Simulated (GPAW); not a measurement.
# One base run on Sb₂O₃ (Fd-3m, 20 atoms in the cell) and variants with one to four settings moved

```
Sb2O3
1.0
    0.00000     5.66416     5.66416
    5.66416     0.00000     5.66416
    5.66416     5.66416     0.00000
Sb O
8 12
Cartesian
  4.13676   4.13676   4.13676
 10.02363   6.96884   6.96884
  7.19155   7.19155   4.13676
  6.96884  10.02363   6.96884
  4.13676   7.19155   7.19155
 10.02363  10.02363  10.02363
  7.19155   4.13676   7.19155
  6.96884   6.96884  10.02363
  4.94843   2.83208   2.83208
  5.66416   2.11636   5.66416
  0.71572   2.83208   2.83208
  5.66416   9.21196   5.66416
  2.83208   4.94843   2.83208
  5.66416   5.66416   2.11636
  2.83208   0.71572   2.83208
  5.66416   5.66416   9.21196
  9.21196   5.66416   5.66416
  2.83208   2.83208   4.94843
  2.11636   5.66416   5.66416
  2.83208   2.83208   0.71572
```

Base run A: LDA (Perdew-Wang 92), LCAO dzp, GPAW PAW datasets LDA (gpaw-data 1.0.1) (GPAW), self-consistent single point.

Its settings: mode = lcao; h = 0.2 Å; basis = dzp; xc = LDA; kpts = 3 3 3; mesh shift (steps) = 0 0 0; occupations.name = methfessel-paxton; occupations.width = 0.2 eV; occupations.order = 1; convergence.forces = 0.001 eV/Å; symmetry.symmorphic = false; symmetry.tolerance = 0.0005; maxiter = 100.

The starting cell comes from a database of published, mostly measured structures (it also holds non-ambient and calculated ones), without a prior relaxation at this level. Its lattice was rescaled by a random factor within 2.5 % of one. Spin-orbit coupling is off. Values carry the incompleteness of an atom-centred basis, except in run G, which has no such basis. The energy difference between G and A is numerical: it mixes that incompleteness with errors of the real-space grid, which differ between the two modes.

ΔF is the free energy per atom less that of run A. Absolute energies have different zeros for different potentials, functionals, Hubbard and dispersion terms and are not compared across them.

Runs:
- B: nbands: default → 96
- C: kpts: 3 3 3 → 2 2 2
- D: lattice scaled by 0.97; h: 0.2 Å → 0.258 Å
- E: convergence.forces: 0.001 eV/Å → default; convergence.energy: default → 5e-05 eV/electron; convergence.density: default → 0.0004 e/electron; convergence.eigenstates: default → 5e-09
- F: mixer.beta: default → 0.05; mixer.nmaxold: default → 8
- G: mode: lcao → fd; basis: dzp → default; nbands: default → -6; convergence.bands: default → -4 [LDA (Perdew-Wang 92), real-space grid]

| run | ΔF (meV/atom) | largest force (eV/Å) | k-points |
|---|---|---|---|
| A | 0.00 | 0.442 | 4 |
| B | 0.00 | 0.442 | 4 |
| C | 2.3 | 0.454 | 3 |
| D | 1263.3 | 1.988 | 4 |
| E | 0.00 | 0.427 | 4 |
| F | 0.00 | 0.453 | 4 |
| G | -1398.9 | 1.413 | 4 |

Run E against A: The free energy hardly moves (within 1 meV/atom), the largest force goes from 0.442 to 0.427 eV/Å and the gap on the mesh stays at 3.452 eV. Thresholds and density mixing don't alter the fully self-consistent answer, so the force shifts in runs E and F are leftover self-consistency error. The shift in run C is no larger and can't be read as an effect of the k-mesh.

Run D against A: The free energy goes up by 1.26 eV/atom, the largest force goes from 0.442 to 1.988 eV/Å and the gap on the mesh goes from 3.452 to 3.571 eV. Two settings move at once here, and nearly all of the rise in energy is a numerical artefact of the coarser real-space grid: the shorter lattice alone would cost far less. The changes in force and gap also mix both effects and can't be read as those of compression.
